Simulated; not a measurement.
# Pressure series in AlRu

Consider AlRu in the CsCl type structure (space group Pm-3m, No. 221; a = 2.976 Å).

Cell and atoms are relaxed at each pressure.

Levels (PAW): PBEsol (420 eV, no spin-orbit coupling); r2SCAN (500 eV, no spin-orbit coupling); PBEsol+SOC (420 eV, with spin-orbit coupling).

Pressures by level, all at the geometries relaxed with PBEsol:

| case | PBEsol | r2SCAN | PBEsol+SOC |
|---|---|---|---|
| base | 0.0 GPa | 1.4 GPa | 0.1 GPa |
| P = −2 GPa | -2.0 GPa | -0.7 GPa | -2.0 GPa |
| P = −1 GPa | -1.0 GPa | 0.4 GPa | -1.0 GPa |
| P = 0.3 GPa | 0.3 GPa | 1.7 GPa | 0.3 GPa |
| P = 0.7 GPa | 0.7 GPa | 2.1 GPa | 0.7 GPa |
| P = 1.5 GPa | 1.5 GPa | 2.9 GPa | 1.5 GPa |
| P = 3 GPa | 3.0 GPa | 4.5 GPa | 3.0 GPa |
| P = 10 GPa | 10.0 GPa | 11.7 GPa | 10.0 GPa |

The other levels were not relaxed again; they use the same geometry. Differences between runs with and without spin-orbit coupling are approximate. Relaxations keep the symmetry of their start, so a distortion to a lower symmetry or another phase is not found.
